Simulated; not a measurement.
The reference is BaTe in the rock salt structure (space group Fm-3m, No. 225; a = 6.941 Å). Axes: x, y, z lie along the cube axes.

Structures relaxed with the program, PBEsol, PAW, cutoff 420 eV, scalar-relativistic without spin-orbit coupling.

Base:

Simulated powder pattern, Cu Kα1, λ = 1.54056 Å (kinematic, ideal powder, no thermal factors, no anomalous dispersion; the 14 strongest lines at most, above 2 %, up to 2θ = 90°):

| 2θ (°) | I/Imax (%) | hkl |
|---|---|---|
| 25.65 | 100 | (200) |
| 36.58 | 78 | (220) |
| 45.21 | 29 | (222) |
| 52.70 | 14 | (400) |
| 59.51 | 37 | (420) |
| 65.86 | 28 | (422) |
| 77.77 | 8.6 | (440) |
| 83.49 | 18 | (442) |
| 89.15 | 13 | (620) |

Perturbation: compressive biaxial strain of 1.67 % in the plane normal to [111], as in epitaxy on a mismatched substrate; the out-of-plane cell vector and the atoms relax.

After the change:

Simulated powder pattern, Cu Kα1, λ = 1.54056 Å (kinematic, ideal powder, no thermal factors, no anomalous dispersion; the 14 strongest lines at most, above 2 %, up to 2θ = 90°):

| 2θ (°) | I/Imax (%) | hkl |
|---|---|---|
| 25.80 | 100 | (200) |
| 36.37 | 40 | (220) |
| 37.23 | 38 | (2 0 -2) |
| 44.40 | 7.6 | (222) |
| 45.85 | 21 | (2 2 -2) |
| 53.03 | 13 | (400) |
| 59.29 | 19 | (420) |
| 60.48 | 18 | (4 0 -2) |
| 64.88 | 7.3 | (422) |
| 66.57 | 14 | (4 2 -2) |
| 67.13 | 6.6 | (2 2 -4) |
| 84.08 | 7.3 | (600) |
| 85.11 | 7.1 | (4 2 -4) |
| 89.03 | 6.5 | (620) |

The indices refer to the base's conventional cell; one index is shown for lines that coincide. The space group is now R-3m (No. 166).

Stability against distortions was not tested.
